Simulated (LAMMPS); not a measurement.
An MD run on a melt made from Ni (fcc), 864 atoms, at 1560 K and 0 GPa, brought to that temperature within a few picoseconds.

Level of theory: classical MD, pair style meam, file Ni.meam; code LAMMPS.

* **state found**: liquid
* **density**: 7.816 ± 0.003 g/cm³
* **volume per atom**: 12.470 ± 0.005 Å³
* **enthalpy per atom**: -3.7991 ± 0.0005 eV
* **first peak of g(r)**: 2.46 Å, height 3.4
* **coordination number**: 10.1 (counted to 3.02 Å)
* **most common Ni-Ni-Ni angle**: in the 3° bin centred on 58.5° (mean of all 97°)
* **self-diffusion coefficient of Ni (not corrected for cell size; error set to 5 % at least)**: (1.35 ± 0.07) × 10^-5 cm²/s
* **mean frequency of the velocity spectrum**: 7.3 THz
* **cost**: very roughly 8 core-minutes

Potential: file Ni.meam of the LAMMPS distribution.

Caution: this liquid lies under the measured melting point of 1728 K, so it is undercooled or the potential melts low.

States go by the mean squared displacement: a species diffuses where it passes 1.5 Å², still rises and gives D over 1e-6 cm²/s; a crystal has left its structure where atoms lie 0.35 Å off their sites on average or a cubic box changes its shape by 3 %.

The ± values are statistical; the model's systematic error is not in them.
